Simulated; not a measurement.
**ZnGeP2: uniaxial strain ε_xx = +0.75 %**

Start from ZnGeP₂ in the chalcopyrite structure (space group I-42d, No. 122; a = 5.500 Å, c = 10.845 Å). Axes: x, y, z lie along a, b, c of the conventional cell.

It is then changed as follows: the cell is stretched by 0.75 % along x with no lateral relaxation, atoms relaxed at fixed cell.

Computed with Kohn–Sham DFT with the PBE functional, run with PAW and 420 eV plane waves, no SOC. k-mesh 9×9×9 (Γ-centred); smearing 0.05 eV (Fermi–Dirac).

- Energy relative to the base (free energy F): +0.4 meV/atom
- Pressure (mean of the normal stresses, compression positive): -0.54 GPa (base 0.00 GPa)
- Band gap: 1.11 eV (an upper bound: an edge found on the path is not a true extremum; both cells) (base 1.14 eV)
- Stress (xx, yy, zz, yz, xz, xy; compression positive): (-0.89, -0.37, -0.38, 0.00, 0.00, 0.00) GPa

Stability against distortions was not tested.
